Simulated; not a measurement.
```yaml
crystal:
  lattice:
    - [4.07074, 0.00000, 0.00000]
    - [0.00000, 4.07074, 0.00000]
    - [0.00000, 0.00000, 38.95936]
  atoms:
    - { symbol: Sr, position: [0.00000, 0.00000, 0.01270] }
    - { symbol: O, position: [0.50000, 0.50000, 0.00385] }
    - { symbol: Hf, position: [0.50000, 0.50000, 0.06138] }
    - { symbol: O, position: [0.50000, 0.00000, 0.05606] }
    - { symbol: O, position: [0.00000, 0.50000, 0.05606] }
    - { symbol: Sr, position: [0.00000, 0.00000, 0.12068] }
    - { symbol: O, position: [0.50000, 0.50000, 0.11320] }
    - { symbol: Hf, position: [0.50000, 0.50000, 0.17066] }
    - { symbol: O, position: [0.50000, 0.00000, 0.16496] }
    - { symbol: O, position: [0.00000, 0.50000, 0.16496] }
    - { symbol: Sr, position: [0.00000, 0.00000, 0.22985] }
    - { symbol: O, position: [0.50000, 0.50000, 0.22239] }
    - { symbol: Hf, position: [0.50000, 0.50000, 0.27989] }
    - { symbol: O, position: [0.50000, 0.00000, 0.27425] }
    - { symbol: O, position: [0.00000, 0.50000, 0.27425] }
    - { symbol: La, position: [0.00000, 0.00000, 0.34495] }
    - { symbol: O, position: [0.50000, 0.50000, 0.33143] }
    - { symbol: Sc, position: [0.50000, 0.50000, 0.39181] }
    - { symbol: O, position: [0.50000, 0.00000, 0.38109] }
    - { symbol: O, position: [0.00000, 0.50000, 0.38109] }
    - { symbol: La, position: [0.00000, 0.00000, 0.45774] }
    - { symbol: O, position: [0.50000, 0.50000, 0.44275] }
    - { symbol: Sc, position: [0.50000, 0.50000, 0.50396] }
    - { symbol: O, position: [0.50000, 0.00000, 0.49356] }
    - { symbol: O, position: [0.00000, 0.50000, 0.49356] }
    - { symbol: La, position: [0.00000, 0.00000, 0.56994] }
    - { symbol: O, position: [0.50000, 0.50000, 0.55491] }
    - { symbol: Sc, position: [0.50000, 0.50000, 0.61616] }
    - { symbol: O, position: [0.50000, 0.00000, 0.60577] }
    - { symbol: O, position: [0.00000, 0.50000, 0.60577] }
    - { symbol: La, position: [0.00000, 0.00000, 0.68216] }
    - { symbol: O, position: [0.50000, 0.50000, 0.66712] }
    - { symbol: Sc, position: [0.50000, 0.50000, 0.72838] }
    - { symbol: O, position: [0.50000, 0.00000, 0.71799] }
    - { symbol: O, position: [0.00000, 0.50000, 0.71799] }
    - { symbol: La, position: [0.00000, 0.00000, 0.79436] }
    - { symbol: O, position: [0.50000, 0.50000, 0.77934] }
    - { symbol: Sc, position: [0.50000, 0.50000, 0.84059] }
    - { symbol: O, position: [0.50000, 0.00000, 0.83018] }
    - { symbol: O, position: [0.00000, 0.50000, 0.83018] }
    - { symbol: La, position: [0.00000, 0.00000, 0.90639] }
    - { symbol: O, position: [0.50000, 0.50000, 0.89153] }
    - { symbol: Sc, position: [0.50000, 0.50000, 0.95287] }
    - { symbol: O, position: [0.50000, 0.00000, 0.94230] }
    - { symbol: O, position: [0.00000, 0.50000, 0.94230] }
```

Computed with PBE (plane waves to 420 eV, PAW). No spin–orbit coupling. Its k-point mesh 9×9×1, Fermi–Dirac width 0.05 eV.

Q: This cell holds two materials in layers. Name them, and say how far the one that doesn't set the in-plane lattice is strained, as a bulk crystal held on that lattice.

A: A (001) superlattice of 3 unit cells of SrHfO3 and 6 of LaScO3 (both in the cubic perovskite type), in-plane lattice that of LaScO3; the cell holds Sr3O27Hf3La6Sc6 (SrHfO3 and LaScO3 held in this type, which need not be the stable form; untilted, as the cell's symmetry holds it, where a distortion can lie lower; ending in P4mm with a mean c/a of 1.06, so no longer cubic, and polar, with cations and oxygens shifted apart along the normal).
```
Property                                                                                  Result
-------------------------------------------------------------------------  ---------------------
strain of bulk SrHfO3 held on this lattice, in plane and along the normal  -1.92 %, then +0.89 %
```
